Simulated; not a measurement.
SnSe (Fm-3m, No. 225, 2 atoms in the cell; start mp-2693; a measured phase of this formula has another space group), treated with PBEsol (plane waves, PAW).

Settings: plane-wave cutoff 500 eV, 12×12×12 k mesh, Fermi–Dirac smearing 0.05 eV, scalar-relativistic PAW data made under PBE.

Cell (relaxed at this level):

```xyz
2
Lattice="0.0000 2.9753 2.9753 2.9753 0.0000 2.9753 2.9753 2.9753 0.0000" Properties=species:S:1:pos:R:3 pbc="T T T"
Sn     0.0000     0.0000     0.0000
Se     2.9753     2.9753     2.9753
```

**Question.** Give the computed band gap.

**Answer.** 
- band gap: 0.33 eV (on the SCF k mesh)

Note: the relaxation could not lower the start's symmetry, so the cell can be a saddle point above a distorted one.

Spin–orbit coupling is not included.

Cost on a shared machine: about 30 core-seconds (a rough figure).

A start named mp-… is a Materials Project structure, which need not be a measured phase.
